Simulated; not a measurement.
Defect calculation: Co_Nb in ferroelectric LiNbO3

Method: PBE, PAW (plane waves to 420 eV). A supercell of 120 sites (2×2×1 repeats of a cell of 30 atoms) was used; the energies come from a 2×2×2 Γ-centred sampling of its zone. Site at the start: the Nb site. Charged cells carry a point-charge image correction with potential alignment at far atoms. Dielectric constants: PBE linear response of the host. Host gap at this level: 3.53 eV. Finite-size and sampling errors can reach tenths of an eV here. Levels are measured in PBE's own, too narrow, gap. Spin–orbit coupling is left out, and no Hubbard U is applied to the open shells. Each state is the lowest found from its start.

Charges with a result: +1, 0, −1, −2. Others weren't obtained, and one of them could lie lower, also by skipping a charge.

```json
[
 {"charge": "+1", "moment (μB)": "3.0", "point group": "C3", "largest move off a lattice site (Å)": "0.17", "image correction with alignment (eV)": "-0.10", "above the lowest spin state (eV)": "0.00"},
 {"charge": "+1", "moment (μB)": "3.0", "point group": "C3", "largest move off a lattice site (Å)": "0.17", "image correction with alignment (eV)": "-0.10", "above the lowest spin state (eV)": "0.00"},
 {"charge": "0", "moment (μB)": "2.0", "point group": "C1", "largest move off a lattice site (Å)": "0.22", "image correction with alignment (eV)": "0.00", "above the lowest spin state (eV)": "0.00"},
 {"charge": "0†", "moment (μB)": "not spin-polarised", "point group": "–", "largest move off a lattice site (Å)": "0.14", "image correction with alignment (eV)": "0.00", "above the lowest spin state (eV)": "0.49"},
 {"charge": "−1", "moment (μB)": "1.0", "point group": "–", "largest move off a lattice site (Å)": "0.14", "image correction with alignment (eV)": "0.14", "above the lowest spin state (eV)": "0.00"},
 {"charge": "−1", "moment (μB)": "1.0", "point group": "–", "largest move off a lattice site (Å)": "0.14", "image correction with alignment (eV)": "0.14", "above the lowest spin state (eV)": "0.00"},
 {"charge": "−2", "moment (μB)": "not spin-polarised", "point group": "C3", "largest move off a lattice site (Å)": "0.16", "image correction with alignment (eV)": "0.29", "above the lowest spin state (eV)": "0.00"},
 {"charge": "−2", "moment (μB)": "4.0", "point group": "C1", "largest move off a lattice site (Å)": "0.19", "image correction with alignment (eV)": "0.30", "above the lowest spin state (eV)": "0.20"}
]
```

† A state of higher energy that isn't settled.

Point groups are those of the whole cell at tolerances of 0.03 and 0.1 Å ("near" where only the looser one holds); none is given for unsettled states.

Starting moments that weren't kept: charge +1 began with 1 μB and ended with 3.0; charge 0 began with 4 μB and ended with 2.0; charge −1 began with 5 μB and ended with 1.0.

Transition levels above the valence-band maximum: ε(+1/0) = 0.82 eV; ε(0/−1) = 1.09 eV; ε(−1/−2) = 1.39 eV. On the lower envelope of the bound states, inside the gap: (+1/0) at 0.82 eV; (0/−1) at 1.09 eV; (−1/−2) at 1.39 eV.

Flagged in the runs: a host whose relaxation on this sampling wasn't shown to rest, a strain field that reaches the edge of the cell.

All states together cost roughly 15 core-hours.
